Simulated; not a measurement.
Start from K in the bcc (W type) structure (space group Im-3m, No. 229; a = 5.288 Å; relaxed with 0.1 eV smearing). Axes: x, y, z lie along the cube axes.

Level of theory: PBE, PAW, 420 eV (spin-orbit coupling left out).

One thing is altered: every lattice vector is shortened by 3.00 %, atoms relaxed at fixed cell.

Predict the stress tensor and what it implies for the stiffness.

Stress of the strained cell less that of the base (GPa, compression positive):
```
    0.4     0.0     0.0
    0.0     0.4     0.0
    0.0     0.0     0.4
```

Then B = −ΔP/(ΔV/V₀) with ΔV/V₀ = -0.0873 gives secant stiffness values (nonlinear terms included at this strain): B ≈ 4.4 GPa.

As a check, the harmonic strain energy −½ V₀ Δσ:ε is 8.0 meV/atom; the computed energy rise is 7.2 meV/atom.

Whether these cells are dynamically stable was not tested.
